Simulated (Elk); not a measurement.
Elk run on KF (I4mm, 2 atoms in the cell): self-consistent single point.

Computed with PBE, all-electron FP-LAPW, Elk's shipped species files, default APW+lo basis in Elk 10.2.4.

The change in words: lattice scaled by 0.98; ngridk: 4 4 4 → 14 14 14. Reference geometry:
```
CELL_PARAMETERS angstrom
      0.00000     2.68838     2.68838
      2.68838     0.00000     2.68838
      2.68838     2.68838     0.00000
ATOMIC_POSITIONS crystal
  K  0.00930 0.00930 0.99070
  F  0.50000 0.50000 0.50000
```

Reference input (self-consistent single point, DFT, PBE, all-electron FP-LAPW, Elk's shipped species files, default APW+lo basis): xctype = 20; rgkmax = 7; stype = 3; swidth = 0.00183747 Ha; ngridk = 4 4 4. This run's input differs from it in these lines:

```diff
@@ -16,5 +16,5 @@
 avec
-    0.0000000000    5.0802924703    5.0802924703
-    5.0802924703    0.0000000000    5.0802924703
-    5.0802924703    5.0802924703    0.0000000000
+    0.0000000000    4.9786875657    4.9786875657
+    4.9786875657    0.0000000000    4.9786875657
+    4.9786875657    4.9786875657    0.0000000000
 
@@ -33,3 +33,3 @@
 ngridk
-  4 4 4
+  14 14 14
```

Log, with long lists cut:

```
│ Self-consistent loop started │
│ Loop number : 1 │
 total energy                :     -706.686637732
│ Loop number : 2 │
 total energy                :     -706.614609821
RMS change in Kohn-Sham potential (target) :    1.069383025     (  0.1000000000E-05)
Absolute change in total energy (target)   :   0.7202791135E-01 (  0.1000000000E-03)
│ Loop number : 3 │
 total energy                :     -706.476565649
RMS change in Kohn-Sham potential (target) :    1.029187182     (  0.1000000000E-05)
Absolute change in total energy (target)   :   0.1560511492     (  0.1000000000E-03)
│ Loop number : 4 │
   [... lines left out ...]
Absolute change in total energy (target)   :   0.3466888264E-03 (  0.1000000000E-03)
│ Loop number : 16 │
 total energy                :     -702.206411565
RMS change in Kohn-Sham potential (target) :   0.1038776636E-05 (  0.1000000000E-05)
Absolute change in total energy (target)   :   0.1212521978E-03 (  0.1000000000E-03)
│ Loop number : 17 │
 total energy                :     -702.206412855
RMS change in Kohn-Sham potential (target) :   0.7166841806E-06 (  0.1000000000E-05)
Absolute change in total energy (target)   :   0.3160211304E-04 (  0.1000000000E-03)
Convergence targets achieved

│ Loop number : 18 │

Energies :
 Fermi                       :    -0.921711720612E-02
 total energy                :     -702.206411920

Density of states at Fermi energy :   0.5461582287E-07
 (states/Hartree/unit cell)

Estimated indirect band gap :   0.2403304757
 from k-point      1 to k-point      1
Estimated direct band gap   :   0.2403304757
 at k-point      1

Charges :
 core                        :    12.00000000
 valence                     :    16.00000000
 interstitial                :    1.329228748
 muffin-tins (core leakage)
  species :    1 (K)
   atom    1                 :    17.63986590     (  0.1145608142E-06)
  species :    2 (F)
   atom    1                 :    9.030905356     (  0.1025601826E-10)
 total in muffin-tins        :    26.67077125
 total calculated charge     :    28.03353462
 total charge                :    28.00000000
 error                       :   0.3353462274E-01

│ Self-consistent loop stopped │
```

The run converged in 18 iterations. The count includes the last loop, which Elk runs after its targets are met. Against the reference run the free energy rises by 30.4 meV/atom and the gap on the mesh goes from 6.208 to 6.540 eV.

The starting cell has typed, rounded lattice constants, without a prior relaxation at this level. Its lattice was rescaled by up to half a per cent. One atom was moved a little off its site on purpose. For this run, on top of that: lattice scaled by 0.98. Values depend on the basis (sphere radii, cutoffs, local orbitals), which need not be converged.
